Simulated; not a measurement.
Start from Ru in the hcp (Mg type) structure (space group P6_3/mmc, No. 194; a = 2.706 Å, c = 4.262 Å).

The other end (x = 1) is W in the hcp (Mg type) structure (space group P6_3/mmc, No. 194; a model cell, its experimental status unchecked): 16.31 Å³/atom, gap zero; this end may not be an ambient phase.

All numbers come from r2SCAN (PAW, no spin-orbit coupling), earlier PAW set.

Before the change:

Shortest interatomic distance: 2.642 Å

The change: W replaces 37.5 % of the Ru, ordered in a cell of 8 atoms (starting symmetry P1) and fully relaxed.

Tabulated Pauling electronegativity and covalent radius: Ru 2.20, 1.46 Å; W 2.36, 1.62 Å.

Starting cell:

```yaml
crystal:
  lattice:
    - [0.00000, 4.80496, 0.00000]
    - [-1.38707, -2.40248, 4.36991]
    - [5.54828, 0.00000, 0.00000]
  atoms:
    - { symbol: Ru, position: [0.70833, 0.75000, 0.18750] }
    - { symbol: Ru, position: [0.70833, 0.75000, 0.68750] }
    - { symbol: Ru, position: [0.20833, 0.75000, 0.43750] }
    - { symbol: W, position: [0.20833, 0.75000, 0.93750] }
    - { symbol: Ru, position: [0.29167, 0.25000, 0.31250] }
    - { symbol: W, position: [0.29167, 0.25000, 0.81250] }
    - { symbol: W, position: [0.79167, 0.25000, 0.56250] }
    - { symbol: Ru, position: [0.79167, 0.25000, 0.06250] }
```

**Question.** Predict the new mixing energy.

**Answer.** The mixing energy is -0.18 eV/atom (to 0.01 eV only: unlike meshes or grids) (against an end that may be hypothetical).

**Question.** What does the calculation give for the shortest interatomic distance after the change?

**Answer.** The shortest interatomic distance drops by 0.0217 Å (2.642 Å → 2.621 Å).

These are small ordered cells, not random alloys; other orderings at the same x differ. Stability against distortions was not tested. All final runs are without spin polarisation. This is not the structure that W has at room temperature and ambient pressure.
